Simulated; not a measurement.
The starting structures come from a database of crystals and need not be the phases stable at ambient conditions.

Crystal: Li2Te (Fm-3m, anti-fluorite, not sure to be the ambient phase, 3 atoms a cell, 23.0 Å³ an atom); planes in its conventional cell.

Calculation: r2SCAN (plane waves, PAW).

The gap is the functional's own, uncorrected, and κ follows it; spin-orbit coupling is left out. Mid-gap values are interpolated between the computed energies.

| plane | area of the cell (Å²) | mid-gap κ (1/Å) | largest κ in the gap (1/Å) |
|---|---|---|---|
| (111) | 18.4 | 0.22 | 0.22 |
| (001) | 21.2 | (withheld) | (withheld) |
| (110) | 30.0 | 0.22 | (withheld) |

Task: The slowest decay depends on the direction. Supply the withheld values.

Result: 
- (001), mid-gap κ (1/Å): 0.26
- (001), largest κ in the gap (1/Å): 0.26
- (110), largest κ in the gap (1/Å): 0.23
